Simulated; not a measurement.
Functionals compared on F on monolayer 1H MoS2, one in a 3x3 cell, started at the site 'bridge S-S (span 3.2 Å)', in the program (plane waves, PAW). The structure was relaxed with PBE; the other rows are single points on it, each with its references at the same level. Cutoff 420 eV (500 eV for r2SCAN). The points keep PBE's geometry, so the relaxation of a polaron and the settling of charge on one site are left out.

Host crystal: monolayer 1H MoS2, with a band gap (PBE, scalar-relativistic without spin-orbit coupling).

Set-up: 28 atoms; mesh 2x2x1; 0.01 eV smearing; dipole correction on; 1 atoms held, the rest relaxed; no symmetry held; spin-polarised, ending with about 1.0 μB a cell; orders that need a larger cell were not tried, no spin-orbit, no U, no dispersion correction. At the end it is bonded to S. In PBE it is, or lies within 0.03 eV of, the lowest of the starts that converged. These notes are the PBE run's. r2SCAN: The program's check for a lower electronic state was not made. Adsorption energies are against ½ F2(g). A negative adsorption energy means that the adsorbate is more stable on the surface than in its reference.

| functional | adsorption energy (eV) | magnetic moment of the cell (μB) | rough cost of the single point |
|---|---|---|---|
| PBE | -0.47 | 1.00 | – |
| RPBE | [?] | 1.00 | around 2.8 core-minutes (rough) |
| r2SCAN | -0.45 | 1.00 | around 5 core-minutes (rough) |

Task: Fill in the missing entries.

Result: 
- RPBE, adsorption energy (eV): -0.34

The program is a quantum-chemistry and plane-wave code.
